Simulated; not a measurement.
Given:

End structure of the (113) surface of silicon, 1 pair of surface atoms bonded, H on all but both atoms of one pair (paired Si at depth 0.0 Å) (bottom of the slab: built like the top, H on every dangling bond, free):

```
CELL_PARAMETERS angstrom
      7.73575     0.00000     0.00000
      1.93394     6.41414     0.00000
      0.00000     0.00000    32.00000
ATOMIC_POSITIONS crystal
  Si 0.08922 0.00977 0.29956
  Si 0.40362 0.00479 0.29897
  Si 0.40099 0.35610 0.30854
  Si 0.91916 0.36273 0.30898
  Si 0.13490 0.46797 0.34847
  Si 0.63732 0.44368 0.34464
  Si 0.53895 0.81025 0.35844
  Si 0.05034 0.82766 0.36065
  Si 0.27632 0.90705 0.40089
  Si 0.76865 0.91102 0.39587
  Si 0.68003 0.27277 0.41005
  Si 0.18260 0.27380 0.41172
  Si 0.41086 0.36378 0.44984
  Si 0.90669 0.36278 0.44942
  Si 0.81716 0.72868 0.46127
  Si 0.31912 0.72485 0.46416
  Si 0.54545 0.81818 0.50123
  Si 0.04545 0.81818 0.50123
  Si 0.95455 0.18182 0.51411
  Si 0.45455 0.18182 0.51411
  Si 0.68256 0.27156 0.55425
  Si 0.18037 0.27567 0.55081
  Si 0.09115 0.63603 0.56554
  Si 0.59356 0.63749 0.56612
  Si 0.82200 0.72724 0.60522
  Si 0.31880 0.72545 0.60424
  Si 0.22651 0.09329 0.61420
  Si 0.72981 0.08843 0.61972
  Si 0.95820 0.19648 0.65599
  Si 0.45022 0.16502 0.65608
  Si 0.37300 0.52604 0.66702
  Si 0.86119 0.56137 0.67123
  Si 0.10421 0.63466 0.70692
  Si 0.57975 0.64297 0.70748
  Si 0.42834 0.00076 0.72118
  Si 0.14993 0.96510 0.70285
  H  0.04208 0.91511 0.26010
  H  0.49140 0.91432 0.25859
  H  0.37094 0.46802 0.26717
  H  0.89259 0.47611 0.26780
  H  0.13538 0.53670 0.74956
  H  0.61710 0.51820 0.74733
```

Model: 42-atom slab, 15.8 Å thick at the start with caps and adatoms, 4x5x1 mesh, Fermi-Dirac 0.025 eV, dipole correction, 4 atoms held, the rest relaxed; no symmetry held; no spin, no spin-orbit, no U. In PBE it is, or lies within 0.01 eV a 1x1 cell of, the lowest of the 2 structures of its composition computed so far; subsurface sites and larger cells were not tried.

**Question.** Estimate the highest filled level below the top vacuum level that PBE returns for this input.

**Answer.** 4.84 eV

**Question.** Give the gap of the slab on its k-mesh at the level PBE.

**Answer.** 0.46 eV
